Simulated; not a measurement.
# A computed series for WS2: response to strain

Take WS2 (space group P6_3/mmc, No. 194; a = 3.1147 Å, c = 11.7724 Å; layered, stacked along the Cartesian z axis) as the base. Axes: x lies along a and z along c of the hexagonal cell.

Strains are applied to the cell and any free atomic positions relax.

Computed with plane-wave PAW DFT at the PBEsol-D3(BJ) level (unnamed code 420 eV), scalar-relativistic without spin-orbit coupling.

Notes on the quantities. pressure: mean of the normal stresses, compression positive.

```csv
change,volume per atom,pressure,hole mass,smallest direct gap
base,16.48 Å³,0.00 GPa,"0.96 mₑ along c, 0.46 mₑ across (at Γ)",1.92 eV
uniaxial strain ε_xx = +0.60 %,16.58 Å³,-0.68 GPa,"0.43 mₑ along x, 0.46 mₑ along y, 0.98 mₑ along z (at Γ)",1.88 eV
uniaxial strain ε_xx = +1.20 %,16.68 Å³,-1.34 GPa,"0.41 mₑ along x, 0.47 mₑ along y, 1.0 mₑ along z (at Γ)",1.84 eV
uniaxial strain ε_xx = +1.80 %,16.78 Å³,-1.98 GPa,"0.39 mₑ along x, 0.48 mₑ along y, 1.0 mₑ along z (at Γ)",1.79 eV
uniaxial strain ε_xx = +2.40 %,16.88 Å³,-2.59 GPa,"0.37 mₑ along x, 0.48 mₑ along y, 1.1 mₑ along z (at Γ)",1.75 eV
uniaxial strain ε_xx = +3.00 %,16.98 Å³,-3.18 GPa,"0.36 mₑ along x, 0.49 mₑ along y, 1.1 mₑ along z (at Γ)",1.71 eV
```

With W present, leaving out spin-orbit coupling can change the band edges. Masses are band curvatures over ±0.01 Å⁻¹ around the edge. Whether these cells are dynamically stable was not tested.
